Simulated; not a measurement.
```yaml
crystal:
  lattice:
    - [-4.57579, 0.00216, -7.46410]
    - [4.57578, 0.00198, -7.46410]
    - [4.57594, -7.92890, 0.00218]
  atoms:
    - { symbol: Mg, position: [0.91976, 0.58487, 0.33490] }
    - { symbol: Mg, position: [0.41381, 0.07841, 0.33540] }
    - { symbol: Mg, position: [0.91439, 0.58326, 0.83144] }
    - { symbol: Mg, position: [0.41469, 0.08296, 0.83144] }
    - { symbol: Mg, position: [0.83079, 0.16711, 0.16656] }
    - { symbol: Mg, position: [0.33367, 0.66423, 0.16656] }
    - { symbol: Mg, position: [0.83243, 0.16629, 0.66614] }
    - { symbol: Zn, position: [0.33210, 0.66473, 0.66737] }
    - { symbol: Te, position: [0.73061, 0.39643, 0.33417] }
    - { symbol: Te, position: [0.22862, 0.88513, 0.34348] }
    - { symbol: Te, position: [0.71589, 0.40272, 0.82805] }
    - { symbol: Te, position: [0.23078, 0.88783, 0.82805] }
    - { symbol: Te, position: [0.14507, 0.47538, 0.16599] }
    - { symbol: Te, position: [0.64135, 0.97909, 0.16599] }
    - { symbol: Te, position: [0.15142, 0.48306, 0.66836] }
    - { symbol: Te, position: [0.64462, 0.97850, 0.66613] }
```

Levels used, each named beside its values: PBE (plane waves to 420 eV, PAW); PBE with spin-orbit coupling (plane waves to 420 eV, PAW); HSE06 (plane waves to 420 eV, PAW). Geometries and values that name no level are of the first. Values not marked SOC have no spin–orbit coupling. Its k-point mesh 5×5×4, Fermi–Dirac width 0.01 eV. HSE06 ran on meshes of its own (3×3×3); its edges and gaps are taken over the mesh and over extra points off it, mostly where PBE has its edges.

**Question.** Give the composition and order of this alloy cell, and its volume, bond lengths and gap.

**Answer.** A 16-atom cell of (Mg,Zn)Te started in the wurtzite structure, site fractions Mg 0.875, Zn 0.125, short-range order -0.14 among the nearest mixed sites (0 is random, a negative value favours unlike neighbours), space group Cm at the end.
volume per atom: 33.85 Å³
Mg–Te bonds (within 1.22 times the sum of covalent radii): 2.815 Å on average, from 2.797 to 2.832 (28)
Te–Zn bonds (within 1.22 times the sum of covalent radii): 2.712 Å on average, from 2.705 to 2.716 (4)
PBE gap over the mesh and listed points off it: 1.96 eV
HSE06 gap (3×3×3 mesh): 2.82 eV
PBE+SOC gap over the mesh and listed points off it: 1.69 eV
